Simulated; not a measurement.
Consider interstitial H in rhombohedral LaAlO3, charge state +1. Method: PBE, PAW (plane waves to 420 eV).

Settings: 120 host sites, the relaxed PBE lattice, the Γ point alone, smearing 0.01 eV, spin-restricted, no image-charge correction. Static, classical nuclei. Spin-orbit coupling is left out. The charge state is imposed; whether it is stable for some Fermi level was not computed. Sites that were not tried may lie lower.

Barriers: single points on a 2×2×2 k-point mesh shifted by half a step along c at the bands' geometries.

A. one H atom jumps by itself; the atom moves 2.41 Å along (0.28, 0.47, 0.07) of the unit cell; the moving atom starts with neighbours Al at 1.98; O at 0.99, O at 1.69 Å and ends with Al at 1.98; O at 0.99, O at 1.69 Å; saddle order inconclusive.
B. one H atom jumps by itself; the atom moves 1.28 Å along (-0.05, -0.03, -0.09) of the unit cell; the moving atom starts with neighbours Al at 1.98; O at 0.99, O at 1.69 Å and ends with Al at 1.98; O at 0.99, O at 1.69 Å; saddle order inconclusive.

Order them by forward barrier (lowest first) at the level PBE, PAW.

B (0.20 eV), A (0.26 eV)
